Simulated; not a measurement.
Start from MgSe in the rock salt structure (space group Fm-3m, No. 225; a = 5.450 Å). Axes: x, y, z lie along the cube axes.

Method: PBEsol (PAW, no spin-orbit coupling).

Strains are applied to the cell and any free atomic positions relax; under biaxial strain the out-of-plane vector relaxes too.

One change was made to it. Results:

| quantity | base | after |
|---|---|---|
| energy relative to the base (free energy F) | 0 meV/atom | +1.6 meV/atom |
| electron mass | 0.49 mₑ along k, 0.23 mₑ across (at X) | 0.48 mₑ along k, 0.24 mₑ across (at X) |

Question: Name the change that was made.
A. biaxial strain +1.79 %, plane normal [110], relaxed out of plane
B. uniaxial strain ε_zz = +1.47 %
C. isotropic strain +5.73 %
D. uniaxial strain ε_yy = +5.74 %
E. uniaxial strain ε_yy = −5.68 %

Answer: B, uniaxial strain ε_zz = +1.47 %. For comparison, the energy relative to the base in the other runs: isotropic strain +5.73 % gives +102 meV/atom; biaxial strain +1.79 %, plane normal [110], relaxed out of plane gives +5.4 meV/atom; uniaxial strain ε_yy = −5.68 % gives +32 meV/atom; uniaxial strain ε_yy = +5.74 % gives +21 meV/atom.

A biaxial case was relaxed in a doubled cell and then solved in the primitive one. The levels and masses belong to the bands next to the band gap. Masses are band curvatures over ±0.01 Å⁻¹ around the edge. Along k means along the line from Γ to the band edge. No phonon test of stability was made.
